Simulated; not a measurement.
Task: Name crystals whose mean free path at 300 K lies between 29 and 45 nm and whose logarithmic mean phonon energy lies between 7.3 and 11.4 meV, by PBEsol, DFPT electron-phonon coupling, linearised Boltzmann equation.

Result: Many crystals can fit; among those computed here:
- PdHg (P4/mmm): 34 nm, 10.2 meV
- Au (Fm-3m): 36 nm, 9.1 meV

Metals; harmonic phonons alone scatter; means over directions. The mean free path is weighted by the current that each state carries. Halving the electron mesh moves these values by up to 5 %; q meshes are mostly untested. Some of the runs warned that the eigensolver left states short of its tolerance. Spin-orbit coupling is left out.

Formula and space group known from diffraction (Crystallography Open Database), not checked to be the room-temperature form: PdHg (P4/mmm). The missing spin-orbit coupling matters most for Au (Fm-3m), PdHg (P4/mmm).
